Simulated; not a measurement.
Start of a relaxation of TiAl (1 0 1) on corundum In2O3 (0 0 1), one O vacancy in the substrate's second oxygen layer from each interface (film strained to the substrate, started from cuts of the bulks and a machine-learned relaxation), prepared with a machine-learned potential:

```yaml
crystal:
  lattice:
    - [5.57570, 0.00000, -0.01546]
    - [2.78785, 4.82870, -0.05041]
    - [-1.00304, -2.65064, 25.90984]
  atoms:
    - { symbol: In, position: [0.65013, 0.69477, 0.10989] }
    - { symbol: In, position: [0.99420, 0.01233, 0.12654] }
    - { symbol: In, position: [0.33825, 0.30707, 0.04403] }
    - { symbol: In, position: [0.33998, 0.41661, 0.20537] }
    - { symbol: O, position: [0.67398, 0.31685, 0.08393] }
    - { symbol: O, position: [0.68002, 0.00599, 0.17555] }
    - { symbol: O, position: [0.99500, 0.67913, 0.07792] }
    - { symbol: O, position: [0.36243, 0.74573, 0.17587] }
    - { symbol: O, position: [0.29855, 0.00403, 0.07821] }
    - { symbol: In, position: [0.96634, 0.15728, 0.30437] }
    - { symbol: In, position: [0.29223, 0.51277, 0.32905] }
    - { symbol: In, position: [0.63176, 0.79754, 0.23789] }
    - { symbol: In, position: [0.62521, 0.87343, 0.39571] }
    - { symbol: O, position: [0.24921, 0.90275, 0.36462] }
    - { symbol: O, position: [0.00826, 0.76766, 0.26897] }
    - { symbol: O, position: [0.96118, 0.48790, 0.36428] }
    - { symbol: O, position: [0.29677, 0.18315, 0.26926] }
    - { symbol: O, position: [0.65363, 0.20302, 0.36550] }
    - { symbol: O, position: [0.60476, 0.46679, 0.26782] }
    - { symbol: In, position: [0.25347, 0.67852, 0.50807] }
    - { symbol: In, position: [0.60446, 0.98514, 0.52410] }
    - { symbol: In, position: [0.91573, 0.25695, 0.42805] }
    - { symbol: In, position: [0.89858, 0.39048, 0.59063] }
    - { symbol: O, position: [0.57729, 0.36733, 0.54765] }
    - { symbol: O, position: [0.24525, 0.02287, 0.55365] }
    - { symbol: O, position: [0.57756, 0.66723, 0.45816] }
    - { symbol: O, position: [0.95515, 0.69507, 0.55967] }
    - { symbol: O, position: [0.88932, 0.93112, 0.45791] }
    - { symbol: Ti, position: [0.04789, 0.64507, 0.68176] }
    - { symbol: Ti, position: [0.54796, 0.64347, 0.68237] }
    - { symbol: Al, position: [0.05184, 0.13574, 0.68087] }
    - { symbol: Al, position: [0.54634, 0.14321, 0.67591] }
    - { symbol: Ti, position: [0.19540, 0.38302, 0.76881] }
    - { symbol: Ti, position: [0.69459, 0.38207, 0.76884] }
    - { symbol: Al, position: [0.19438, 0.88601, 0.77171] }
    - { symbol: Al, position: [0.69254, 0.88872, 0.77075] }
    - { symbol: Ti, position: [0.33932, 0.13290, 0.86272] }
    - { symbol: Ti, position: [0.84094, 0.13082, 0.86242] }
    - { symbol: Al, position: [0.34081, 0.62991, 0.86024] }
    - { symbol: Al, position: [0.84086, 0.62837, 0.86070] }
    - { symbol: Ti, position: [0.48773, 0.87455, 0.95098] }
    - { symbol: Ti, position: [0.98945, 0.86929, 0.95014] }
    - { symbol: Al, position: [0.49477, 0.37394, 0.94992] }
    - { symbol: Al, position: [0.98550, 0.37354, 0.95385] }
```

Method: PBE (plane waves to 420 eV, PAW). Scalar-relativistic, without spin–orbit coupling; the runs are not spin-polarised. Its k-point mesh 6×6×1, Fermi–Dirac width 0.05 eV.

Held fixed: cell quantities a, b, gamma; free forces relaxed under 0.04 eV/Å.

Q: What does it relax into, and how much energy is released?

A: The energy falls by 1.257 eV, and the end has space group P1.

```yaml
crystal:
  lattice:
    - [5.57519, 0.00381, 0.07734]
    - [2.78932, 4.81785, -0.31470]
    - [-0.57324, -4.31026, 26.00482]
  atoms:
    - { symbol: In, position: [0.82387, 0.41607, 0.10183] }
    - { symbol: In, position: [0.15188, 0.77426, 0.12862] }
    - { symbol: In, position: [0.49680, 0.03687, 0.04879] }
    - { symbol: In, position: [0.43834, 0.32433, 0.20535] }
    - { symbol: O, position: [0.86395, 0.01632, 0.07977] }
    - { symbol: O, position: [0.80042, 0.92067, 0.18197] }
    - { symbol: O, position: [0.21588, 0.34613, 0.12605] }
    - { symbol: O, position: [0.53124, 0.59147, 0.17364] }
    - { symbol: O, position: [0.47473, 0.70500, 0.07482] }
    - { symbol: In, position: [0.01959, 0.12393, 0.30269] }
    - { symbol: In, position: [0.33525, 0.49760, 0.33041] }
    - { symbol: In, position: [0.72134, 0.72802, 0.23799] }
    - { symbol: In, position: [0.63319, 0.89388, 0.39528] }
    - { symbol: O, position: [0.26124, 0.92285, 0.36601] }
    - { symbol: O, position: [0.09346, 0.69882, 0.26700] }
    - { symbol: O, position: [0.99665, 0.49013, 0.36727] }
    - { symbol: O, position: [0.35802, 0.13150, 0.26583] }
    - { symbol: O, position: [0.67924, 0.18915, 0.36128] }
    - { symbol: O, position: [0.67585, 0.43180, 0.27173] }
    - { symbol: In, position: [0.20332, 0.84754, 0.50438] }
    - { symbol: In, position: [0.53068, 0.20684, 0.53194] }
    - { symbol: In, position: [0.91639, 0.29663, 0.42775] }
    - { symbol: In, position: [0.86003, 0.58369, 0.58401] }
    - { symbol: O, position: [0.49245, 0.60594, 0.55313] }
    - { symbol: O, position: [0.14033, 0.27485, 0.50693] }
    - { symbol: O, position: [0.55373, 0.69945, 0.45075] }
    - { symbol: O, position: [0.88184, 0.91633, 0.55833] }
    - { symbol: O, position: [0.82261, 0.03058, 0.45967] }
    - { symbol: Ti, position: [0.01211, 0.63450, 0.68576] }
    - { symbol: Ti, position: [0.51183, 0.63568, 0.68062] }
    - { symbol: Al, position: [0.01916, 0.11455, 0.67395] }
    - { symbol: Al, position: [0.51444, 0.12702, 0.67599] }
    - { symbol: Ti, position: [0.12668, 0.40849, 0.77110] }
    - { symbol: Ti, position: [0.62730, 0.40745, 0.76897] }
    - { symbol: Al, position: [0.12582, 0.91534, 0.77145] }
    - { symbol: Al, position: [0.62269, 0.91487, 0.77149] }
    - { symbol: Ti, position: [0.23032, 0.21026, 0.86160] }
    - { symbol: Ti, position: [0.72982, 0.21122, 0.86369] }
    - { symbol: Al, position: [0.23126, 0.70335, 0.86120] }
    - { symbol: Al, position: [0.73436, 0.70386, 0.86118] }
    - { symbol: Ti, position: [0.34511, 0.98402, 0.94687] }
    - { symbol: Ti, position: [0.84536, 0.98300, 0.95203] }
    - { symbol: Al, position: [0.33791, 0.50408, 0.95867] }
    - { symbol: Al, position: [0.84253, 0.49182, 0.95686] }
```
